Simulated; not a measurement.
A 85-atom cell of C on the N site + 1 H in beta Si3N4, charge +1, off equilibrium (a step of a relaxation). These are PBE, PAW (plane waves to 420 eV) values and carry that method's errors. 2×2×2 shifted k-points, spin-polarised from a moment of 1 μB. The relaxation began from the geometry relaxed at the charge before, with small random moves. Other starts of this defect can end lower.

```
85
Lattice="7.664 0.000 0.000 0.000 13.274 0.000 0.000 0.000 8.780" Properties=species:S:1:pos:R:3 pbc="T T T"
Si     0.344     2.708     0.735
Si     1.468     5.534     0.734
Si     1.611     8.197     2.201
Si     2.222    11.727     0.732
Si     2.485     1.134     2.201
Si     3.626     3.948     2.208
Si     4.045     9.325     0.730
Si     5.200    12.084     0.730
Si     5.415     1.489     2.267
Si     5.994     5.178     0.739
Si     6.266     7.822     2.201
Si     7.449    10.583     2.198
C     -0.006     4.456     0.727
N      0.001     8.857     2.193
N      1.071     2.163     2.208
N      1.378    11.303     2.199
N      1.482     6.455     2.208
N      2.433     0.196     0.734
N      2.444     8.643     0.733
N      2.840     4.441     0.736
N      3.865     2.216     2.178
N      3.822    11.053     0.732
N      4.854     8.840     2.201
N      5.206     4.662     2.204
N      5.252    13.049     2.201
N      6.199     6.892     0.729
N      6.422     1.734     0.732
N      6.640    11.104     0.732
Si     0.244     2.695     3.657
Si     1.425     5.489     3.656
Si     1.605     8.177     5.123
Si     2.230    11.737     3.664
Si     2.459     1.164     5.124
Si     3.643     3.944     5.131
Si     4.044     9.334     3.664
Si     5.224    12.091     3.673
Si     5.455     1.528     5.121
Si     6.072     5.120     3.659
Si     6.277     7.804     5.122
Si     7.455    10.577     5.121
N      0.019     4.427     3.605
N      0.003     8.851     5.121
N      1.044     2.200     5.122
N      1.379    11.302     5.122
N      1.433     6.426     5.123
N      2.441     0.203     3.666
N      2.446     8.642     3.666
N      2.811     4.428     3.667
N      3.856     2.212     5.124
N      3.832    11.062     3.664
N      4.863     8.825     5.120
N      5.247     4.648     5.123
N      5.267    13.071     5.121
N      6.253     6.848     3.654
N      6.307     1.985     3.660
N      6.637    11.079     3.660
Si     0.245     2.694     6.589
Si     1.424     5.489     6.595
Si     1.609     8.204     8.044
Si     2.229    11.739     6.580
Si     2.482     1.137     8.047
Si     3.632     3.956     8.050
Si     4.046     9.336     6.576
Si     5.224    12.095     6.573
Si     5.413     1.495     7.976
Si     6.072     5.120     6.593
Si     6.265     7.822     8.043
Si     7.447    10.584     8.045
N      0.022     4.428     6.642
N      0.000     8.860     8.047
N      1.065     2.158     8.040
N      1.378    11.303     8.045
N      1.483     6.460     8.040
N      2.441     0.204     6.581
N      2.448     8.640     6.579
N      2.811     4.430     6.584
N      3.862     2.216     8.073
N      3.831    11.064     6.578
N      4.856     8.843     8.040
N      5.212     4.662     8.040
N      5.250    13.053     8.043
N      6.263     6.849     6.586
N      6.308     1.984     6.583
N      6.638    11.084     6.581
H     -0.768     0.811     0.728
```

Task: Which atoms (counted from 1) feel the largest forces, and how much energy is released by the end of this relaxation?

Result: 
```csv
atom,Fx,Fy,Fz,size (eV/Å)
Si38,-0.07,-0.04,-0.20,0.21
Si10,0.10,-0.05,-0.16,0.20
N24,0.06,0.00,0.18,0.19
Si1,0.01,0.16,-0.04,0.17
N26,-0.07,0.10,0.11,0.17
Si59,0.06,-0.14,0.01,0.16
Si34,-0.03,-0.03,-0.15,0.16
Si62,-0.03,-0.12,-0.10,0.15
Si30,-0.12,-0.07,-0.02,0.14
N17,0.00,0.13,0.03,0.14
Si2,-0.03,-0.12,-0.05,0.13
N76,0.07,-0.02,0.10,0.12
Si57,-0.04,0.11,0.04,0.12
Si29,-0.01,0.10,-0.05,0.12
Si6,0.06,0.00,-0.09,0.11
N45,0.02,0.11,0.03,0.11
N21,0.00,-0.11,0.01,0.11
Si58,-0.10,0.04,-0.01,0.11
N48,0.02,0.00,0.10,0.10
Si33,0.08,-0.05,-0.03,0.10
N41,0.08,0.01,0.06,0.10
N71,0.07,-0.06,-0.01,0.10
Si9,-0.01,0.09,-0.03,0.10
Si11,0.04,0.00,-0.08,0.09
N43,0.06,-0.06,0.02,0.09
N15,0.03,-0.08,0.02,0.09
N27,-0.09,0.00,0.00,0.09
Si67,0.08,0.03,-0.02,0.09
N52,-0.01,-0.03,0.08,0.09
C13,-0.06,-0.02,0.06,0.08
N82,-0.06,-0.02,0.05,0.08
N20,0.02,0.07,0.03,0.08
N69,0.00,-0.05,-0.05,0.07
N70,-0.06,0.04,0.01,0.07
N80,-0.02,-0.01,0.06,0.07
N73,0.00,0.07,-0.02,0.07
Si5,-0.04,0.05,0.00,0.07
N75,-0.02,0.06,-0.02,0.06
Si39,0.02,0.03,-0.05,0.06
Si65,0.02,0.02,0.06,0.06
Si8,0.02,-0.04,0.04,0.06
H85,0.03,-0.05,0.00,0.06
Si36,0.01,0.02,-0.05,0.06
N54,0.02,0.03,0.04,0.06
N55,-0.02,-0.05,-0.01,0.05
Si7,0.01,-0.05,0.02,0.05
Si31,0.02,-0.04,-0.01,0.05
Si60,-0.01,-0.04,0.03,0.05
Si63,0.01,-0.04,0.03,0.05
N23,-0.01,0.05,0.01,0.05
N18,0.02,-0.04,-0.02,0.05
N77,0.01,0.04,-0.03,0.05
N14,-0.03,0.04,0.01,0.05
N25,-0.02,-0.03,0.03,0.04
N19,-0.01,0.04,-0.01,0.04
Si35,0.03,-0.02,-0.02,0.04
N81,-0.01,-0.03,-0.03,0.04
Si3,0.02,-0.03,0.01,0.04
Si66,0.04,0.00,0.01,0.04
N74,0.00,0.04,0.01,0.04
N49,-0.01,0.04,0.01,0.04
Si61,-0.04,0.00,0.00,0.04
N28,-0.02,0.02,-0.02,0.04
N83,-0.03,-0.02,0.00,0.03
Si12,0.00,-0.03,-0.01,0.03
Si64,0.01,-0.03,-0.01,0.03
N47,-0.03,0.00,0.00,0.03
Si32,-0.01,-0.01,-0.03,0.03
Si40,-0.03,0.00,0.00,0.03
N46,0.00,0.02,0.02,0.03
N56,0.00,0.03,0.02,0.03
Si68,0.03,0.01,0.01,0.03
N79,-0.01,0.02,0.00,0.03
Si4,0.02,0.02,0.01,0.03
N78,0.00,0.02,0.00,0.03
N42,-0.01,-0.02,0.01,0.02
N84,-0.01,0.01,0.02,0.02
N53,0.00,-0.02,0.01,0.02
Si37,-0.01,-0.01,0.02,0.02
N22,-0.01,0.01,-0.01,0.02
N72,-0.02,-0.01,0.00,0.02
N50,-0.01,0.00,0.01,0.02
N51,0.00,0.01,0.01,0.02
N44,0.01,0.01,0.00,0.01
N16,0.00,0.00,0.00,0.00
```
Relaxation lowers the energy by 0.010 eV.
